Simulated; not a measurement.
For TiO2 (Pbca, No. 61), PBEsol (plane waves, PAW) gives:

volume per atom: 10.64 Å³/atom
formation enthalpy: -3.126 eV/atom

Q: What does r²SCAN+rVV10 (plane waves, PAW) give for the same quantities?

A: 
- equilibrium volume per atom: 10.65 Å³/atom (stays essentially unchanged)
- formation enthalpy: -3.383 eV/atom (moves by -0.257 eV/atom)

Changes are worked out from the printed values.

Unless a cell is named, each level is at its own relaxed cell (PBEsol 10.64, r²SCAN+rVV10 10.65 Å³/atom).

Caveats: the relaxation could not lower the start's symmetry, so the cell can be a saddle point above a distorted one (PBEsol, r²SCAN+rVV10). The program's density-functional and Hartree–Fock values are scalar-relativistic unless marked +SOC, with PAW data made under PBE.
